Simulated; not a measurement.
Relaxed 72-atom cells of (Al,Ga)N in the wurtzite type, of low symmetry and near-random order, with the end members in the same type and cell. Gaps are over the mesh and listed points off it. Left out are ordered and sheared cells and those that changed their type; one cell stands for each fraction.

All values below come from PBE (plane waves to 420 eV, PAW). No spin–orbit coupling; PBE gaps are too small against experiment.

```tsv
cell	fraction of Ga	PBE gap (eV)
AlN	0	4.03
Al7Ga2N9	0.2222	withheld
Al13Ga5N18	0.2778	3.28
Al23Ga13N36	0.3611	3.10
Al11Ga7N18	0.3889	3.02
GaN	1	1.71
```

Question: Fit y = y0 + (y1 − y0) x − b x (1 − x), with y0 and y1 the end rows to the rows shown by least squares, with x the second column and y the third, and predict the withheld row.

Answer: The fit gives b = 0.45, with a root-mean-square miss of 0.009 on the rows shown. At x = 0.2222 it predicts 3.44; the run gives 3.42, a miss of +0.02.
